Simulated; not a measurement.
Start from ZnS in the zinc blende structure (space group F-43m, No. 216; a = 5.443 Å). Axes: x, y, z lie along the cube axes.

Calculations: DFT with PBE, PAW potentials and a 420 eV plane-wave cutoff, scalar-relativistic without spin-orbit coupling, earlier PAW set.

Perturbation: the cell is stretched by 0.56 % along y with no lateral relaxation, atoms relaxed at fixed cell.

### Question
Predict the stress tensor and what it implies for the stiffness.

### Answer
Stress of the strained cell less that of the base (GPa, compression positive):
```
  -0.31    0.00    0.00
   0.00   -0.54    0.00
   0.00    0.00   -0.31
```

Then −Δσ_ii/ε with ε = 0.0056 gives relaxed-ion elastic constants: C22 ≈ 96 GPa, C12 ≈ 55 GPa and C23 ≈ 55 GPa.

No phonon test of stability was made.
